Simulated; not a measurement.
An ideal cubic perovskite cell is held by its symmetry; such compounds can tilt or shift off centre at room temperature. The starting structures come from a database of crystals and need not be the phases stable at ambient conditions.

 Where the default PAW files enter, the runs use the earlier of the program's two default sets.

# Evanescent states of ZrPbO3 (Pm-3m, cubic perovskite, not sure to be the ambient phase, 5 atoms a cell, 14.9 Å³ an atom, -6 GPa at this level) along the normal of (001)

Method: r2SCAN (plane waves, PAW).

No gap correction and no spin-orbit coupling.

Energies count from the valence-band top; κ is the least over a 8×8 mesh across the current.

```csv
E (eV),κ (1/Å),where
0.07,0.119,Γ
0.21,0.149,Γ
0.35,0.170,Γ
0.49,0.186,Γ
0.63,0.197,Γ
0.77,___,Γ
0.91,___,Γ
1.05,___,Γ
1.19,___,Γ
1.33,___,Γ
1.47,___,Γ
1.61,___,Γ
1.75,___,Γ
1.89,___,Γ
2.03,___,Γ
2.17,0.163,Γ
2.31,0.144,Γ
2.45,0.121,Γ
2.59,0.088,Γ
2.73,0.018,Γ
```

Q: Some entries are withheld; supply them.

A: 
- 0.77, κ (1/Å): 0.205
- 0.91, κ (1/Å): 0.211
- 1.05, κ (1/Å): 0.214
- 1.19, κ (1/Å): 0.215
- 1.33, κ (1/Å): 0.213
- 1.47, κ (1/Å): 0.210
- 1.61, κ (1/Å): 0.205
- 1.75, κ (1/Å): 0.198
- 1.89, κ (1/Å): 0.189
- 2.03, κ (1/Å): 0.177
